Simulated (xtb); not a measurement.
xtb 6.7.1, GFN1-xTB: Cu(acac)2 (CC1=CC(C)=[O]->[Cu]2([O]1)[O]C(C)=CC(C)=[O]->2), charge 0, multiplicity 2, 29 atoms. The geometry is a generated start, not checked to be a minimum at this level.

| Property | Result |
|---|---|
| run flags | --grad |
| method | GFN1-xTB |
| --acc | 1 (default) |
| --etemp (K) | 300 (default) |
| basis functions | 94 |
| valence electrons | 89 |

```xyz
29

Cu     0.0149     0.0072    -0.0117
C     -3.7482     1.9765     0.0124
C     -2.2484     1.7845     0.0024
C     -1.4409     2.9221     0.0010
C     -0.0463     2.8889    -0.0076
C      0.6915     4.2090    -0.0058
O      0.6765     1.8560    -0.0162
O     -1.8502     0.5886    -0.0044
H     -4.0195     3.0265     0.0204
H     -4.1716     1.4931    -0.8650
H     -4.1611     1.4825     0.8893
H     -1.9247     3.8849     0.0077
H      1.3071     4.2709    -0.9006
H      0.0085     5.0509     0.0271
H      1.3578     4.2411     0.8532
C     -0.7087    -4.1859    -0.0103
C      0.0463    -2.8755    -0.0100
C      1.4406    -2.9231     0.0003
C      2.2588    -1.7934     0.0028
C      3.7563    -2.0040     0.0133
O      1.8754    -0.5922    -0.0027
O     -0.6644    -1.8350    -0.0191
H     -0.0378    -5.0381    -0.0048
H     -1.3557    -4.2204     0.8636
H     -1.3466    -4.2257    -0.8909
H      1.9133    -3.8910     0.0066
H      4.1738    -1.5263     0.8972
H      4.0153    -3.0571     0.0090
H      4.1879    -1.5148    -0.8572
```

Charge 0 and multiplicity 2 are set for this test and not shown to be the ground state. GFN-xTB has no spin term: --uhf 1 sets the occupations alone.

One run each on 1 thread. Values of broydamp tried: 0.02, 0.05, 0.1, 0.2, 0.4 (default), 0.6, 0.8, 1.

Question: Which value of broydamp needs the fewest SCC iterations, and what happens away from it?

Answer: Fewest SCC iterations, within one of each other: 0.4 (default) with 10, 0.6 with 11. The count rises to 25 at 0.02. All converge to one solution.

| broydamp | SCC iterations | end |
|---|---|---|
| 0.02 | 25 | same solution |
| 0.05 | 23 | same solution |
| 0.1 | 19 | same solution |
| 0.2 | 12 | same solution |
| 0.4 (default) | 10 | same solution |
| 0.6 | 11 | same solution |
| 0.8 | 15 | same solution |
| 1 | 15 | same solution |
